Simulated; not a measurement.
The reference is HfSi2 (space group Cmcm, No. 63; a = 3.650 Å, b = 14.351 Å, c = 3.635 Å).

Structures relaxed with PBEsol (plane waves to 420 eV, PAW, spin-orbit coupling left out), earlier PAW set.

Base:

Simulated powder pattern, Co Kα, λ = 1.79026 Å (kinematic, ideal powder, no thermal factors, no anomalous dispersion; the 14 strongest lines at most, above 2 %, up to 2θ = 90°):

| 2θ (°) | I/Imax (%) | hkl |
|---|---|---|
| 28.90 | 26 | (040) |
| 29.31 | 45 | (110) |
| 32.05 | 67 | (021) |
| 35.93 | 15 | (130) |
| 41.35 | 24 | (111) |
| 43.96 | 17 | (060) |
| 46.49 | 100 | (131) |
| 46.75 | 31 | (150) |
| 53.23 | 17 | (061) |
| 58.74 | 15 | (200) |
| 59.01 | 15 | (002) |
| 67.84 | 13 | (171) |
| 68.50 | 17 | (221) |
| 78.46 | 15 | (152) |

The change: every Si is replaced by Zn, then cell and atoms are relaxed.

Q: How do the reflections move or split?

A: 
Simulated powder pattern, Co Kα, λ = 1.79026 Å (kinematic, ideal powder, no thermal factors, no anomalous dispersion; the 14 strongest lines at most, above 2 %, up to 2θ = 90°):

```
2θ (°)  I/Imax (%)    hkl
------  ----------  -----
27.51           15  (110)
30.63           12  (021)
35.34          4.3  (040)
37.49          6.8  (111)
43.76          5.1  (041)
45.47          100  (131)
51.24           18  (002)
53.58           16  (200)
54.17           14  (060)
59.14          4.3  (112)
62.99          3.6  (221)
77.31           11  (202)
77.79           10  (062)
79.68          9.5  (260)
```

The indices refer to each structure's own conventional cell; one index is shown for lines that coincide.

Whether these cells are dynamically stable was not tested. As relaxed here, HfZn2 is a hypothetical phase, not in the database extracts checked. All final runs are without spin polarisation. HfZn2 changed shape or symmetry markedly on relaxing and may have left the parent's structure type.

The program is a code for electronic structure.
